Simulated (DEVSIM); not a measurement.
Structure: TiN/SiO2/n-GaAs capacitor, at 250 K.

```csv
layer (left to right),material,thickness (nm),Nd (cm⁻³)
1,SiO2,14.0,-
2,GaAs,5700,1.3e15
```

Metal gate on the left, work function 4.7 eV. Fixed charge at the semiconductor interface -3.9e11 cm⁻² (in units of +e); interface traps 1.1e10 cm⁻² eV⁻¹, uniform in energy, neutral level at 0.5 of the gap above the valence band.

The device is made up for the run: typed textbook-type constants, with dimensions and the other settings drawn at random. Values at 300 K; Nc and Nv go as T^1.5, mobilities as T to minus their exponent, the gap by Varshni's rule with the affinity fixed.

| parameter | SiO2 | GaAs |
|---|---|---|
| gap (eV) | 9 | 1.424 |
| affinity (eV) | 0.9 | 4.07 |
| permittivity | 3.9 | 12.9 |
| Nc (cm⁻³) | - | 4.7e17 |
| Nv (cm⁻³) | - | 9e18 |
| Varshni α (eV/K) | - | 0.000541 |
| Varshni β (K) | - | 204 |

Model (solved in DEVSIM): 1D Poisson equation in equilibrium, Boltzmann statistics, complete ionisation; no quantum confinement or tunnelling. Metal contacts follow the ideal Schottky-Mott rule: no Fermi-level pinning, no interface dipoles.

Tabulate band edges, carrier densities and field at -0.1 V on the gate.

Energies count from the Fermi level of the right contact; mesh points crowd at the junctions.

```csv
x (μm),Ec (eV),Ev (eV),n (cm⁻³),p (cm⁻³),field (V/cm)
0.000,3.900,-5.100,< 1e2,< 1e2,120000
0.001512,3.919,-5.081,< 1e2,< 1e2,120000
0.004490,3.956,-5.044,< 1e2,< 1e2,120000
0.009576,4.020,-4.980,< 1e2,< 1e2,120000
0.01316,4.064,-4.936,< 1e2,< 1e2,120000
0.01441,0.904,-0.542,< 1e2,8.1e7,-17000
0.01651,0.901,-0.546,< 1e2,6.9e7,-17000
0.02487,0.887,-0.559,< 1e2,3.6e7,-16000
0.04090,0.861,-0.586,< 1e2,1.1e7,-16000
0.08056,0.798,-0.648,< 1e2,580000,-15000
0.1763,0.658,-0.788,19000,890,-14000
0.5301,0.287,-1.159,5.8e11,< 1e2,-7300
1.220,0.122,-1.324,1.2e15,< 1e2,-91
2.864,0.121,-1.325,1.3e15,< 1e2,≈ 0
4.814,0.121,-1.325,1.3e15,< 1e2,≈ 0
5.342,0.121,-1.325,1.3e15,< 1e2,≈ 0
5.561,0.121,-1.325,1.3e15,< 1e2,≈ 0
5.649,0.121,-1.325,1.3e15,< 1e2,≈ 0
5.694,0.121,-1.325,1.3e15,< 1e2,≈ 0
5.707,0.121,-1.325,1.3e15,< 1e2,≈ 0
5.712,0.121,-1.325,1.3e15,< 1e2,≈ 0
5.714,0.121,-1.325,1.3e15,< 1e2,≈ 0
```
